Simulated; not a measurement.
We look at the strain energy of Al, cell A over cell B. The value is E(A) − E(B), in meV per atom.

A: Al (fcc, Fm-3m), 1 atom in the cell, strained: lattice held at the given values, k-point mesh 19×19×19 on the run's own vectors.
```
CELL_PARAMETERS angstrom
      2.97098     0.00000     0.00000
      1.48549     2.57294     0.00000
      1.48549     0.85765     2.42579
ATOMIC_POSITIONS crystal
  Al 0.00000 0.00000 0.00000
```

B: Al (fcc, Fm-3m), 1 atom in the cell, strained: lattice held at the given values, k-point mesh 20×20×20 on the run's own vectors.
```
CELL_PARAMETERS angstrom
      2.85671     0.00000     0.00000
      1.42836     2.47398     0.00000
      1.42836     0.82466     2.33250
ATOMIC_POSITIONS crystal
  Al 0.00000 0.00000 0.00000
```

Plane-wave PAW calculations with the program, its PAW set soft_1, cutoff 420 eV, 500 eV for r2SCAN. The structures are at rest with PBE+D3(BJ), within the held lattices; other levels are single points on them. Neutral cells; Fermi-Dirac smearing of at most 0.10 eV in the solids, energies taken to zero width. The lattices are those relaxed with PBE+D3(BJ) or held as stated, so at other levels the solids can be strained, which adds to the spread. A dispersion term (D3(BJ), or D4 for r2SCAN) was computed beside these levels and is taken off wherever the name lacks it. No zero-point or thermal terms. No phonons were computed, so the higher form may be unstable once its symmetry is let go.

What is the computed value (PBE)?

53 meV/atom for A less B, so Al (fcc, Fm-3m) (B) lies lower.

What do the other levels give, and how wide is the spread?


```
Level       value (meV/atom)  less PBE
----------  ----------------  --------
PBE+D3(BJ)                92        39
r2SCAN                    93        40
r2SCAN+D4                105        52
```

The levels span 52 meV/atom, from PBE (53) to r2SCAN+D4 (105).
